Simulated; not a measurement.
## A constructed model of the (110) surface of bcc W, a layer of Re in place of the third plane (bottom of the slab: a bare face, its two planes held)

Level of theory: PBE (plane waves to 420 eV, PAW).

Model: 6-atom slab, 11.1 Å thick at the start with caps and adatoms (thin: gaps and levels are the slab's own), 14x14x1 mesh, Fermi-Dirac 0.1 eV, dipole correction, 2 atoms held, the rest relaxed; start symmetry kept, larger cells not searched; no spin, no spin-orbit, no U. In PBE it is, or lies within 0.01 eV a 1x1 cell of, the lowest of the 2 structures of its composition computed so far; larger cells were not tried.

```json
{
  "work_function_of_the_top_face": "4.83 eV",
  "cost": "roughly 5 core-minutes"
}
```
